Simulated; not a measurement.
YN (Fm-3m): ε∞ = 9.570, static ε₀ = 77.02, effective LO energy 68.4 meV, hole mass 0.589 mₑ (band masses from r2SCAN with spin-orbit coupling, rigid bands, cell and atoms relaxed with r2SCAN; dielectric constants and zone-centre modes from the program with r2SCAN on its own relaxed cell).

Problem. Work out the Fröhlich coupling α = (1/ε∞ − 1/ε₀) √(m Ry/ħω_LO) and what it means for transport at 300 K.

Solution. 1/ε∞ − 1/ε₀ = 0.0915 and √(m × 13.606 eV/ħω) = 10.8, so α = 0.991; in weak coupling the polaron mass is about m(1 + α/6). By the iterated Boltzmann equation for weak coupling, the polar-phonon-limited mobility is 190 cm²/(V·s) at 300 K (840 at 200 K, 86 at 400 K).

Model: isotropic Fröhlich coupling of one parabolic band to one effective longitudinal optical (LO) phonon, from the dielectric constants and phonon modes at the zone centre, chosen so that α equals the sum over the polar modes. Acoustic, nonpolar, intervalley and impurity scattering are left out, and they lower the mobility further; with several valleys or bands the averaged mass is a rough stand-in. Semilocal functionals tend to overestimate ε∞, which makes α low and the mobility high.
